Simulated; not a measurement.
Results of PBE-D3(BJ) (PAW) for GaSe (P-6m2, No. 187).

Settings: plane-wave cutoff 520 eV, 12×12×2 k mesh (along the axes of the cell as run), Fermi–Dirac smearing 0.01 eV, scalar-relativistic PAW data made under PBE.

Computed at the level's own relaxed cell.

Question: Give the computed lattice constant a and c axis length.

Answer: 
- lattice constant a: 3.772 Å
- c axis length: 15.864 Å
